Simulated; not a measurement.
The reference is Zr in the hcp (Mg type) structure (space group P6_3/mmc, No. 194; relaxed with 0.1 eV smearing).

```xyz
2
Lattice="3.1438 0.0000 0.0000 -1.5719 2.7226 0.0000 0.0000 0.0000 5.0928" Properties=species:S:1:pos:R:3 pbc="T T T"
Zr     1.5719     0.9075     3.8196
Zr     0.0000     1.8151     1.2732
```

Cartesian axes are those of the cell as printed.

All numbers come from LDA, scalar-relativistic without spin-orbit coupling.

For the base:

The shortest interatomic distance is 3.127 Å and the band gap is zero.

It is then changed as follows: the cell is compressed by 0.50 % along z with no lateral relaxation; the atoms relax in the strained cell.

Task: Predict the new shortest interatomic distance.

Result: The shortest interatomic distance drops by 0.010 Å, from 3.127 Å to 3.117 Å.

Task: What does the calculation give for the stress after the change?

Result: The stress (xx, yy, zz, yz, xz, xy; compression positive) amounts to (0.4, 0.4, 0.9, 0.0, 0.0, 0.0) GPa.

Task: What happens to the energy relative to the base?

Result: The energy rises by 0.3 meV/atom.

Task: Predict the new band gap.

Result: The band gap is still zero.

Stability against distortions was not tested. The final runs are not spin-polarised.
